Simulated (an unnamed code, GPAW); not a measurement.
A GPAW input for a self-consistent single point of YZn₅ (P6/mmm, 6 atoms in the cell) (DFT PBEsol, plane waves, GPAW PAW datasets PBEsol (made by gpaw-setup)):

```python
from ase import Atoms
from ase.units import GPa
from gpaw import GPAW, PW, FermiDirac

atoms = Atoms(['Y', 'Zn', 'Zn', 'Zn', 'Zn', 'Zn'],
              cell=[[5.333736, 0.000000, 0.000000],
                    [-2.666868, 4.619152, 0.000000],
                    [0.000000, 0.000000, 4.242679]],
              scaled_positions=[[0.000000, 0.000000, 0.000000],
                                [0.000000, 0.500000, 0.500000],
                                [0.500000, 0.000000, 0.500000],
                                [0.500000, 0.500000, 0.500000],
                                [0.333333, 0.666667, 0.000000],
                                [0.666667, 0.333333, 0.000000]],
              pbc=True)

calc = GPAW(mode=PW(850),
            xc='PBEsol',
            kpts={'size': (6, 6, 6), 'gamma': True},
            occupations=FermiDirac(0.136),
            nbands=-10,
            symmetry={'symmorphic': False, 'tolerance': 0.0005},
            maxiter=100,
            txt='-')

atoms.calc = calc

energy = atoms.get_potential_energy()
print('Energy (eV):', round(energy, 6))
forces = atoms.get_forces()
print('Forces (eV/Ang):')
print(forces.round(5))
stress = atoms.get_stress()
print('Stress (GPa, Voigt):', (stress / GPa).round(4))
```

Question: Write the same calculation as an input for the unnamed code.

Answer: This is the input that was run; spellings and numerical settings could be chosen otherwise.

Unnamed-code input:
```yaml
# YZn5
crystal:
  lattice:
    - [5.333736, 0.000000, 0.000000]
    - [-2.666868, 4.619152, 0.000000]
    - [0.000000, 0.000000, 4.242679]
  atoms:
    - { symbol: Y, position: [0.000000, 0.000000, 0.000000] }
    - { symbol: Zn, position: [0.000000, 0.500000, 0.500000] }
    - { symbol: Zn, position: [0.500000, 0.000000, 0.500000] }
    - { symbol: Zn, position: [0.500000, 0.500000, 0.500000] }
    - { symbol: Zn, position: [0.333333, 0.666667, 0.000000] }
    - { symbol: Zn, position: [0.666667, 0.333333, 0.000000] }
kpoints:
  mp_grid: { grid: [6, 6, 6] }
hamiltonian:
  xc: pbesol
  pseudopotentials: { paw: { folder: ./paw }, kind: paw }
scf:
  occupations: { method: fermi_dirac, width: 0.136 }
output:
  forces: true
  eigenvalues: true
  stress: true
```

Basis settings and potentials, where a program has them, do not carry over. This input uses DFT, PBEsol, plane waves, PAW files made with PBE. Both were run: pressure -5.64 GPa in GPAW and -5.66 in the unnamed code. The unnamed code's pressure is the one without its finite-basis correction.

On the unnamed code: the starting cell comes from a database of computed structures (which also holds hypothetical and non-ambient phases and stackings), without a prior relaxation at this level. Its lattice was rescaled by a random factor within 2.5 % of one. With a pressure of about -6 GPa the cell is away from its equilibrium volume at this level.

On GPAW: the starting cell comes from a database of computed structures (which also holds hypothetical and non-ambient phases and stackings), without a prior relaxation at this level. Its lattice was rescaled by a random factor within 2.5 % of one. With a pressure of about -6 GPa the cell is away from its equilibrium volume at this level.
